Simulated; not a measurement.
# Input and output of a self-consistent single point for K2S (Fm-3m, 3 atoms in the cell) (unnamed code)

Computed with HSE06, PAW files made with PBE (plane waves; the unnamed code).

Input as run:

Unnamed-code input:
```yaml
crystal:
  lattice:
    - [0.000000, 3.655414, 3.655414]
    - [3.655414, 0.000000, 3.655414]
    - [3.655414, 3.655414, 0.000000]
  atoms:
    - { symbol: K, position: [0.750000, 0.750000, 0.750000] }
    - { symbol: K, position: [0.250000, 0.250000, 0.250000] }
    - { symbol: S, position: [0.000000, 0.000000, 0.000000] }
basis:
  ecutwfc: 30.9 Ry
kpoints:
  mp_grid: { grid: [4, 4, 4] }
hamiltonian:
  xc: hse06
  pseudopotentials: { paw: { folder: ./paw }, kind: paw }
scf:
  occupations: { method: fixed }
output:
  forces: true
  eigenvalues: true
  stress: true
```

The program printed (abridged):

```
WARN output.stress: scf.convergence.dr2_threshold = 1e-7 eV (the SCF's general default) is looser than the 3e-10 eV advised for a printed stress (1e-10 eV for …
WARN output.stress: scf.exx.energy_threshold = 1e-6 eV is looser than the 3e-8 eV advised for a stress under a hybrid functional (1e-8 eV for each atom of the …
WARN dft: RAYON_NUM_THREADS=1 ignored (pool sized by the plan → 1); use --threads N
Pseudopotentials: kind: paw
Pseudopotential: K, paw, valence charge 9
Pseudopotential: S, paw, valence charge 6
davidson cushion auto → on  (no smearing: the cushion is to keep the highest requested band from converging to the state above it …
Crystal: 3 atoms, lattice volume = 97.688 Å³
Basis set: ecut = 420.4159175005146 eV, 1917 PW (Γ), exchange–correlation on 72×72×72 points (8 copies of the dense FFT grid, shifted against one another)
Bands: 16, of which v1, the nominal top of the filled ones, is band 12 counted from 1 (11 counted from 0)
Symmetry: 48 space group operations
Space group: Fm-3m (ITA 225), of the structure as read, at distance tolerance 4.6e-5 Å
k-points: 8 of 64
PAW frozen core: K, regenerated for the run's functional, and the local potential with it
PAW frozen core: S, regenerated for the run's functional, and the local potential with it
Initial density: superposition of atomic densities (chi_scale 0.1, normalization cell, long waves kept (reshape's long-wave potential 0.00 eV rms))
Initial wavefunctions: pseudopotential atomic-orbital guess
Eigensolver: davidson
Functional: x = pbe(κ = 0.804, μ = 0.2195149727645171), c = pbe(β = 0.06672455060314922), warm-up for x = pbe(κ = 0.804, μ = 0.2195149727645171) + 0.25 (exact − pbe) at short range (hse, ω = 0.20786987370883472 Å⁻¹), c = pbe(β = [...]
   [... inner SCF lines left out ...]
SCF 1 stopped early in 5 iterations: F = -3980.835544 eV  dr2 = 3.21e-5
Functional: x = pbe(κ = 0.804, μ = 0.2195149727645171) + 0.25 (exact − pbe) at short range (hse, ω = 0.20786987370883472 Å⁻¹), c = pbe(β = 0.06672455060314922); HSE06 as pw.x's `hse` composes it (authors' and Libxc's form: `xc: wpbeh`)
Exchange kernel: α = 0.2500, screened, ω = 0.2079 Å⁻¹, Wigner–Seitz truncation, v(0) = 1044.9173 eV·Å³, q-mesh 4×4×4, nearest image of the exchange supercell L = 20.68 Å, pair-density grid 20×20×20, without the augmentation charges, whose exchange [...]
SCF 2 stopped early in 6 iterations: F = -3983.269130 eV  dr2 = 4.19e-7
hybrid outer 1: dexx = +3.902e-3 eV, tail = 4.89e-6 eV
Exchange kernel: α = 0.2500, screened, ω = 0.2079 Å⁻¹, Wigner–Seitz truncation, v(0) = 1044.9173 eV·Å³, q-mesh 4×4×4, nearest image of the exchange supercell L = 20.68 Å, pair-density grid 20×20×20, without the augmentation charges, whose exchange [...]
SCF 3 converged in 3 iterations: F = -3983.269159 eV  dr2 = 2.38e-9
hybrid outer 2: dexx = +6.986e-8 eV, tail = 7.76e-9 eV, Δε = 1.01e-3 eV (about 4.18e-5 eV left of the loop's levels)
hybrid SCF converged: 2 outer / 9 inner (+5 warm-up), last move |dexx| = 6.99e-8 eV, tail = 7.76e-9 eV
Stability not checked (fock_operator)
Free energy (F): -3983.269159 eV
Frozen-core exchange: fock
Harris-Foulkes:  -3983.269159 eV  (|F-HF|=5.86e-10)
Internal energy: -3983.269159 eV  (E = F + TS)
E sigma→0 (E₀):  -3983.269159 eV
Fermi energy:    2.164503 eV
--- Per-component energies (eV) ---
  E_band       = -259.698144
  E_kinetic    = 617.076372
  E_local      = -1357.096940  (includes V_loc(G=0)·N_el)
  E_nonlocal   = 59.594104
  E_hartree    = 472.353018
  E_xc         = -289.215290
  E_vxc        = -330.393257  (∫ρ·V_xc dr)
  E_exx        = -59.451827  (= α·E_x^exact, valence–valence)
  E_paw        = -2187.689750  (= ΣΔE_a)
  E_vpaw       = -74.680198  (= ΣTr[D̂ρ^β])
  E_aug_tail   = -0.000009  (compensation charges beyond the density's cutoff)
  E_ewald      = -1238.463238
  E_core_change = -0.375603  (= ΣΔE_core)
  E_smearing   = -0.000000  (= −TS)
  E_closure    = 0.000004  (closes the sum)
  Σ components = -3983.269159   (vs F -3983.269159, Δ=4.55e-13)
--- Forces (eV/Å), atoms counted from 1 ---
  atom   1  K     -0.00000000    -0.00000000    -0.00000000
   [... zero for the other atoms too ...]
  max |Σ_I F_I| component: 9.25e-18 eV/Å
--- Stress (GPa, compression-positive) ---
        0.985247      -0.000000       0.000000
       -0.000000       0.985247      -0.000000
        0.000000       0.000000       0.985247
  P = ⅓ Tr σ = 0.9852 GPa (9.852 kbar)
  The stress holds the Pulay correction. Without it, at fixed plane waves, as pw.x and ABINIT print it: P = 0.9734 GPa
--- Band table (eV; the first three rows and the last of 8) ---
  k-point 0: bands = ["-29.3096", "-29.2102", "-11.5617", "-11.5617", "-11.5617", "-11.2915", "-11.2915", "-11.2915", "-8.4758", "1.9383", "1.9383", "1.9383", "5.5846", "8.8779", "8.8779", "11.0712"]
  k-point 1: bands = ["-29.2944", "-29.2241", "-11.5580", "-11.5277", "-11.5277", "-11.3995", "-11.3362", "-11.3362", "-8.3318", "1.6541", "2.0110", "2.0110", "6.6801", "8.9675", "8.9675", "9.9420"]
  k-point 2: bands = ["-29.2586", "-29.2585", "-11.5885", "-11.4619", "-11.4453", "-11.4453", "-11.4292", "-11.4292", "-8.2024", "1.5059", "2.0846", "2.0846", "7.9787", "8.4319", "9.1891", "9.1891"]
  k-point 7: bands = ["-29.2579", "-29.2579", "-11.8087", "-11.6708", "-11.4479", "-11.4479", "-11.2307", "-11.2280", "-8.1407", "1.7533", "1.7533", "2.1493", "6.8651", "9.2346", "9.2346", "10.1380"]
```

The run converged, with 14 iterations in all over 3 SCF loops.

The starting cell comes from a database of computed structures (which also holds hypothetical and non-ambient phases and stackings), without a prior relaxation at this level. Its lattice was rescaled by a random factor within 2.5 % of one. The unnamed code's pressure includes its estimate of the finite-basis (Pulay) stress.
